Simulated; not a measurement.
```
CELL_PARAMETERS angstrom
      2.61402     0.00000     0.00000
     -1.30701     2.26381     0.00000
      0.00000     0.00000    25.73693
ATOMIC_POSITIONS crystal
  V  0.00000 0.00000 0.99977
  V  0.33333 0.66667 0.09059
  V  0.00000 0.00000 0.18154
  V  0.33333 0.66667 0.27256
  V  0.00000 0.00000 0.36358
  V  0.33333 0.66667 0.45460
  V  0.00000 0.00000 0.54562
  V  0.33333 0.66667 0.63665
  V  0.00000 0.00000 0.72759
  V  0.33333 0.66667 0.81841
  V  0.66667 0.33333 0.90909
```

All values below come from PBE (plane waves to 420 eV, PAW). Spin–orbit coupling is left out; the runs are not spin-polarised. Its k-point mesh 27×27×4, Fermi–Dirac width 0.1 eV.

Task: This stack holds a planar fault. Which, and at what energy?

Result: 1 × E fault in 2H of V (in a parent form that need not be the stable one), layers chhhhhhhhcc; about -145 mJ/m² each.
